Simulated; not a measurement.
Consider a periodic stack without vacuum, rock-salt YAs (0 0 1) on zinc-blende GaSb (0 0 1) (film strained to the substrate, started from cuts of the bulks and a machine-learned relaxation; slabs Ga24Sb20 and As20Y20, which can lie off the formulas): substrate slab Ga24Sb20, film As20Y20, surface cells [[2, 0], [2, 2]] and [[-3, -1], [-1, -2]], film strained by -4.6 and -4.6 %, outermost planes Ga/Ga and AsY/AsY as cut, which need not be the usual terminations and can put a slab off its formula. Its start:

```
Ga6Y5As5Sb5
1.0
    8.78596     0.00001     0.00271
    0.00000     8.78593    -0.02303
    0.74117     0.65493    28.92394
Ga Sb As Y
24 20 20 20
Direct
  0.98085   0.97321   0.14146
  0.49373   0.97314   0.14820
  0.99966   0.48803   0.14329
  0.48269   0.49987   0.14861
  0.71468   0.30036   0.04636
  0.24896   0.19580   0.04362
  0.75466   0.59337   0.04861
  0.27273   0.88121   0.04208
  0.97346   0.96962   0.35980
  0.47344   0.96445   0.35892
  0.97209   0.47560   0.35918
  0.46673   0.47064   0.35772
  0.73370   0.23187   0.25261
  0.22892   0.22231   0.25259
  0.73228   0.72843   0.25177
  0.22449   0.73019   0.25231
  0.86794   0.93571   0.56038
  0.32187   0.99595   0.56793
  0.11171   0.41540   0.56992
  0.48282   0.46776   0.56502
  0.71985   0.21401   0.46134
  0.20722   0.21221   0.46359
  0.71634   0.70549   0.46782
  0.21231   0.71257   0.47148
  0.98073   0.23525   0.08901
  0.47803   0.24039   0.10131
  0.00989   0.73089   0.08352
  0.50416   0.74016   0.08949
  0.97706   0.22520   0.30709
  0.47621   0.22031   0.30557
  0.97401   0.72656   0.30593
  0.47458   0.72301   0.30384
  0.22833   0.97825   0.19683
  0.73842   0.98334   0.20003
  0.23173   0.47996   0.20147
  0.74031   0.48463   0.19737
  0.95363   0.20503   0.51971
  0.46665   0.21673   0.51519
  0.95563   0.66960   0.52569
  0.46731   0.74080   0.52505
  0.22021   0.95985   0.41335
  0.72010   0.95895   0.41278
  0.21551   0.47224   0.41328
  0.71348   0.46921   0.41020
  0.87579   0.57154   0.75485
  0.47914   0.76983   0.75350
  0.67782   0.17110   0.75513
  0.27792   0.36977   0.75665
  0.07737   0.97144   0.75534
  0.78827   0.88123   0.64508
  0.39114   0.08135   0.65196
  0.58693   0.47575   0.64527
  0.18548   0.67972   0.65020
  0.98460   0.28014   0.65063
  0.86222   0.55972   0.96023
  0.45832   0.75694   0.96306
  0.65880   0.15679   0.96843
  0.26319   0.35669   0.96642
  0.05856   0.95492   0.96051
  0.76802   0.86471   0.85664
  0.37049   0.06419   0.85524
  0.56834   0.46345   0.85716
  0.16886   0.66255   0.85602
  0.96905   0.26419   0.85846
  0.77779   0.87123   0.75652
  0.37796   0.06936   0.75547
  0.57656   0.47030   0.75657
  0.17767   0.67064   0.75497
  0.97770   0.27170   0.75645
  0.88782   0.58099   0.65645
  0.48339   0.77634   0.65458
  0.68788   0.17734   0.65714
  0.28068   0.38041   0.65950
  0.09164   0.97893   0.65711
  0.76004   0.85839   0.95483
  0.35936   0.05477   0.95182
  0.56338   0.45955   0.95479
  0.16030   0.65814   0.95430
  0.96240   0.25469   0.95774
  0.86847   0.56416   0.85629
  0.46802   0.76389   0.85586
  0.67041   0.16506   0.85656
  0.26871   0.36252   0.85679
  0.06937   0.96362   0.85667
```

The start was prepared with a machine-learned potential and six earlier steps of this relaxation, and the result is one local minimum, with the in-plane cell held and forces under 0.04 eV/Å; the film can end far from its bulk form.

Calculation: PBE (plane waves to 420 eV, PAW). Spin–orbit coupling is left out; the runs are not spin-polarised. Its k-point mesh 3×3×1, Fermi–Dirac width 0.05 eV.

Predict the relaxed interface.


```
Property                                                                                   Result
--------------------------------------------------------------------------------  ---------------
period                                                                                    28.89 Å
heights between the nearest atoms of the two slabs at the two interfaces          1.96 and 2.03 Å
Ga–Y contacts across the interfaces within 1.22 times the sum of covalent radii   13, mean 3.26 Å
As–Ga contacts across the interfaces within 1.22 times the sum of covalent radii   8, mean 2.69 Å
Sb–Y contacts across the interfaces within 1.22 times the sum of covalent radii    4, mean 3.76 Å
```
